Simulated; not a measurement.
**SnSe2: response to strain**

The parent structure is SnSe₂ in the CdI2 type structure (space group P-3m1, No. 164; a = 3.794 Å, c = 5.742 Å; layered, stacked along the Cartesian z axis). Axes: x lies along a and z along c of the hexagonal cell.

Strains are applied to the cell and any free atomic positions relax; under biaxial strain the out-of-plane vector relaxes too; under stress the whole cell relaxes.

The values are results of PBEsol-D3(BJ) (PAW, scalar-relativistic without spin-orbit coupling), earlier PAW set, not measurements.

Notes on the quantities. energy relative to the base: free energy F.

| case | band gap | energy relative to the base | volume per atom |
|---|---|---|---|
| base | zero | 0 meV/atom | 23.86 Å³ |
| biaxial strain −4.57 %, plane normal [001], relaxed out of plane | 0.13 eV | – | 22.77 Å³ |
| isotropic strain −2.36 % | zero | +21 meV/atom | 22.21 Å³ |
| uniaxial strain ε_xx = −1.13 % | zero | +1.1 meV/atom | 23.59 Å³ |
| uniaxial strain ε_yy = +1.23 % | zero | +1.2 meV/atom | 24.15 Å³ |
| uniaxial stress, 1 GPa tension along x | zero | +0.9 meV/atom | 23.92 Å³ |

The mesh was chosen for an insulator and is coarse for the gapless case. Stability under load was not tested beyond the relaxation. The final runs are not spin-polarised. Gaps under 0.05 eV, about the width of the smearing, are given as zero. The zero or small gap of SnSe2 can change with the level of theory.
